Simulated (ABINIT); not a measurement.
# A self-consistent single point of TiPbO3 (P4mm, 5 atoms in the cell) with ABINIT

Computed with PBE, PAW (JTH v2.0 PBE PAW) (plane waves; ABINIT 10.0.3).

Input:

```
# TiPbO3, JTH v2.0 PBE PAW
pp_dirpath "./"
pseudos "Ti.GGA_PBE-JTH.xml, Pb.GGA_PBE-JTH.xml, O.GGA_PBE-JTH.xml"
acell 3.8198050000 3.8198050000 4.2198870000 Angstrom
rprim
         1.0000000000    0.0000000000    0.0000000000
         0.0000000000    1.0000000000    0.0000000000
         0.0000000000    0.0000000000    1.0000000000
natom 5
ntypat 3
znucl 22 82 8
typat 1 2 3 3 3
xcart
         1.9099025000    1.9099025000    2.4581263764
         0.0000000000    0.0000000000    0.5215358343
         0.0000000000    1.9099025000    2.0852993599
         1.9099025000    0.0000000000    2.0852993599
         1.9099025000    1.9099025000    4.2020790769
      Angstrom
ecut 30
pawecutdg 60
pawovlp -1
pawxcdev 0
ixc 11
occopt 1
nband 25
kptopt 1
ngkpt 7 7 6
nshiftk 1
shiftk 0 0 0
nstep 80
toldfe 1.0e-09
diemac 4
prtwf 0
prtden 0
```

Output (repeated stretches shortened):

```
 Symmetries : space group P4 m m (# 99); Bravais tP (primitive tetrag.)

 -outvars: echo values of preprocessed input variables --------
            acell      7.2183853310E+00  7.2183853310E+00  7.9744307417E+00 Bohr
           diemac      4.00000000E+00
             ecut      3.00000000E+01 Hartree
              ixc          11
         kptrlatt        7    0    0      0    7    0      0    0    6
          kptrlen      4.78465845E+01
            natom           5
            nband          25
            ngfft          36      36      40
          ngfftdg          54      54      60
             nkpt          40
            nstep          80
             nsym           8
           ntypat           3
        pawecutdg      6.00000000E+01 Hartree
          pawovlp     -1.0000000000E+00
         pawxcdev           0
          spgroup          99
           toldfe      1.00000000E-09 Hartree
            typat      1  2  3  3  3
           useylm           1
             xred      5.0000000000E-01  5.0000000000E-01  5.8251000001E-01
                       0.0000000000E+00  0.0000000000E+00  1.2358999999E-01
                       0.0000000000E+00  5.0000000000E-01  4.9416000000E-01
                       5.0000000000E-01  0.0000000000E+00  4.9416000000E-01
                       5.0000000000E-01  5.0000000000E-01  9.9578000001E-01
            znucl       22.00000   82.00000    8.00000

== DATASET  1 ==================================================================

 Exchange-correlation functional for the present dataset will be:
  GGA: Perdew-Burke-Ernzerhof functional - ixc=11
 Citation for XC functional:
  J.P.Perdew, K.Burke, M.Ernzerhof, PRL 77, 3865 (1996)

 Real(R)+Recip(G) space primitive vectors, cartesian coordinates (Bohr,Bohr^-1):
 R(1)=  7.2183853  0.0000000  0.0000000  G(1)=  0.1385351  0.0000000  0.0000000
 R(2)=  0.0000000  7.2183853  0.0000000  G(2)=  0.0000000  0.1385351  0.0000000
 R(3)=  0.0000000  0.0000000  7.9744307  G(3)=  0.0000000  0.0000000  0.1254008
 Unit cell volume ucvol=  4.1550841E+02 bohr^3
 Angles (23,13,12)=  9.00000000E+01  9.00000000E+01  9.00000000E+01 degrees

 Coarse grid specifications (used for wave-functions):

 getcut: wavevector=  0.0000  0.0000  0.0000  ngfft=  36  36  40
         ecut(hartree)=     30.000   => boxcut(ratio)=   2.02272

 Fine grid specifications (used for densities):

 getcut: wavevector=  0.0000  0.0000  0.0000  ngfft=  54  54  60
         ecut(hartree)=     60.000   => boxcut(ratio)=   2.14542

   2.76391342E+03                                ecore*ucvol(ha*bohr**3)

_setup2: Arith. and geom. avg. npw (full set) are    3260.534    3260.520

--- !BeginCycle
solver: {iscf: 17, nstep: 80, nline: 4, wfoptalg: 10, }
tolerances: {toldfe: 1.00E-09, }
...

     iter   Etot(hartree)      deltaE(h)  residm     nres2
 ETOT  1  -149.91794703276    -1.499E+02 2.433E+01 8.657E+02
 ETOT  2  -174.04295398203    -2.413E+01 3.556E+00 2.470E+03
 ETOT  3  -170.32961033710     3.713E+00 1.055E+00 1.100E+03
 ETOT  4  -170.53820524033    -2.086E-01 1.240E+00 9.851E+02
 ETOT  5  -169.81372203272     7.245E-01 6.190E-02 7.887E+02
 ETOT  6  -169.90040248442    -8.668E-02 6.866E-02 7.093E+02
   [... 23 lines left out ...]
 ETOT 30  -168.49179776230     5.724E-08 1.778E-02 2.390E-05
 ETOT 31  -168.49179775780     4.499E-09 2.263E-02 2.963E-07
 ETOT 32  -168.49179776053    -2.733E-09 6.526E-03 1.948E-07
 ETOT 33  -168.49179776043     1.023E-10 6.447E-03 9.725E-09
 ETOT 34  -168.49179776046    -2.967E-11 1.538E-03 3.533E-09

 At SCF step   34, etot is converged :
  for the second time, diff in etot=  2.967E-11 < toldfe=  1.000E-09

 Cartesian components of stress tensor (hartree/bohr^3)
  sigma(1 1)= -4.16577424E-04  sigma(3 2)=  0.00000000E+00
  sigma(2 2)= -4.16577424E-04  sigma(3 1)=  0.00000000E+00
  sigma(3 3)= -4.03031127E-04  sigma(2 1)=  0.00000000E+00

 ----iterations are completed or convergence reached----

 reduced coordinates (array xred) for    5 atoms
       0.500000000000      0.500000000000      0.582510000007
       0.000000000000      0.000000000000      0.123589999993
       0.000000000000      0.500000000000      0.494159999995
       0.500000000000      0.000000000000      0.494159999995
       0.500000000000      0.500000000000      0.995780000009
 cartesian forces (eV/Angstrom) at end:
    1     -0.00000000000000    -0.00000000000000    -0.33292046311801
    2     -0.00000000000000    -0.00000000000000    -0.43493804110336
    3     -0.00000000000000    -0.00000000000000     0.02218812827156
    4     -0.00000000000000    -0.00000000000000     0.02218812827156
    5     -0.00000000000000    -0.00000000000000     0.72348224767825
 frms,max,avg= 2.3443810E-01 7.2348225E-01   0.000E+00  0.000E+00 -4.257E-05 e/A
 length scales=  7.218385331027  7.218385331027  7.974430741724 bohr
              =  3.819805000000  3.819805000000  4.219887000000 angstroms
 Fermi (or HOMO) energy (hartree) =   0.23857   Average Vxc (hartree)=  -0.40153
 Eigenvalues (hartree) for nkpt=  40  k points:
 kpt#   1, nband= 25, wtk=  0.00340, kpt=  0.0000  0.0000  0.0000 (reduced coord)
  -1.84090   -0.97487   -0.96875   -0.96875   -0.43560   -0.39573   -0.38400   -0.32844
  -0.32844   -0.32666   -0.32444   -0.32017    0.01093    0.09002    0.09002    0.11053
   0.14536    0.14536    0.16225    0.16463    0.18695    0.18695    0.30779    0.35849
   0.35849
 prteigrs : prtvol=0 or 1, do not print more k-points.

--- !EnergyTerms
comment             : Components of total free energy in Hartree
kinetic             :  3.57109012887217E+01
hartree             :  3.99959885574405E+01
xc                  : -1.47281694464807E+01
Ewald energy        : -1.32249289061851E+02
psp_core            :  6.65188329155274E+00
local_psp           : -1.29426887754401E+02
spherical_terms     :  2.55537739122107E+01
total_energy        : -1.68491799212807E+02
total_energy_eV     : -4.58489502564173E+03
...

-Cartesian components of stress tensor (GPa)         [Pressure=  1.2123E+01 GPa]
- sigma(1 1)= -1.22561289E+01  sigma(3 2)=  0.00000000E+00
- sigma(2 2)= -1.22561289E+01  sigma(3 1)=  0.00000000E+00
- sigma(3 3)= -1.18575831E+01  sigma(2 1)=  0.00000000E+00

 Calculation completed.
```

The run converged in 34 iterations.

The starting cell comes from a database of computed structures (which also holds hypothetical and non-ambient phases and stackings), without a prior relaxation at this level. Its lattice was rescaled by a random factor within 2.5 % of one. With a pressure of about 12 GPa the cell is away from its equilibrium volume at this level.

Cost on one core of a shared machine: roughly 6 min.
